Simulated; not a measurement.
Equilibrium volume per atom of SnS (Cmcm, No. 63, 4 atoms in the cell; start mp-1379; a measured phase of this formula has another space group) at several levels of theory

No measured value is used here.

```json
[
 {"level (code)": "LDA", "value (Å³/atom)": "…"},
 {"level (code)": "PBE", "value (Å³/atom)": "33.52"},
 {"level (code)": "PBEsol", "value (Å³/atom)": "29.48"},
 {"level (code)": "PBE-D3(BJ)", "value (Å³/atom)": "29.44"},
 {"level (code)": "PBE-D4", "value (Å³/atom)": "…"},
 {"level (code)": "HSE06", "value (Å³/atom)": "33.03"}
]
```

### Question
Fill in the missing entries.

### Answer

- LDA, value (Å³/atom): 27.93
- PBE-D4, value (Å³/atom): 29.84

LDA, PBE, PBEsol, PBE-D3(BJ), PBE-D4, HSE06: the relaxation could not lower the start's symmetry, so the cell can be a saddle point above a distorted one. PBE-D4: a distance lies near a switch of the dispersion term, which can move the cell. K meshes differ between the levels. The program's density-functional and Hartree–Fock values are scalar-relativistic unless marked +SOC, with PAW data made under PBE.

A start named mp-… is a Materials Project structure, which need not be a measured phase.
